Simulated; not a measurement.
Start of a relaxation of zinc blende GaSb, (111) cell, strained to InP (held in plane at the lattice of InP):

```
CELL_PARAMETERS angstrom
      4.21436     0.00000     0.00000
     -2.10718     3.64974     0.00000
      0.00000     0.00000    11.08859
ATOMIC_POSITIONS crystal
  Ga 0.00000 0.00000 0.00000
  Sb 0.00000 0.00000 0.25000
  Ga 0.33333 0.66667 0.33333
  Sb 0.33333 0.66667 0.58333
  Ga 0.66667 0.33333 0.66667
  Sb 0.66667 0.33333 0.91667
```

Calculation: PBE (plane waves to 420 eV, PAW). No spin–orbit coupling. Its k-point mesh 9×9×3, Fermi–Dirac width 0.01 eV.

Held fixed: cell quantities a, b, angles; free forces relaxed under 0.01 eV/Å.

Problem. What does it relax into, and how much energy is released?

Solution. The energy falls by 0.064 eV, and the end has space group R3m, which the start had and the run cannot lower.

```
CELL_PARAMETERS angstrom
      4.21436     0.00000     0.00000
     -2.10718     3.64974     0.00000
      0.00000     0.00000    10.96879
ATOMIC_POSITIONS crystal
  Ga 0.00000 0.00000 0.00296
  Sb 0.00000 0.00000 0.24704
  Ga 0.33333 0.66667 0.33629
  Sb 0.33333 0.66667 0.58038
  Ga 0.66667 0.33333 0.66962
  Sb 0.66667 0.33333 0.91371
```
